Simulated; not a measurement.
**SnTe, response to strain**

The reference is SnTe in the rock salt structure (space group Fm-3m, No. 225; a = 6.3697 Å). Axes: x, y, z lie along the cube axes.

Strains are applied to the cell and any free atomic positions relax.

All numbers come from r2SCAN (PAW, no spin-orbit coupling).

Notes on the quantities. pressure: mean of the normal stresses, compression positive; energy relative to the base: free energy F.

```csv
change,band gap,pressure,energy relative to the base,volume per atom
base,0.13 eV,0.0 GPa,0 meV/atom,32.30 Å³
uniaxial strain ε_zz = −3.00 %,zero,1.6 GPa,+13 meV/atom,31.34 Å³
uniaxial strain ε_zz = −2.50 %,zero,1.3 GPa,+8.8 meV/atom,31.50 Å³
uniaxial strain ε_zz = −2.00 %,zero,1.0 GPa,+5.5 meV/atom,31.66 Å³
uniaxial strain ε_zz = −1.50 %,0.06 eV,(withheld),(withheld),31.82 Å³
uniaxial strain ε_zz = −1.00 %,0.09 eV,0.47 GPa,+1.3 meV/atom,31.98 Å³
uniaxial strain ε_zz = −0.50 %,0.11 eV,0.23 GPa,+0.3 meV/atom,32.14 Å³
```

Some entries are withheld; estimate them.


- uniaxial strain ε_zz = −1.50 %, pressure: 0.72 GPa
- uniaxial strain ε_zz = −1.50 %, energy relative to the base: +3.0 meV/atom

With Te present, leaving out spin-orbit coupling can change the band edges. Whether these cells are dynamically stable was not tested. The final runs are not spin-polarised. Gaps under 0.05 eV, about the width of the smearing, are given as zero. The zero or small gap of SnTe can change with the level of theory.
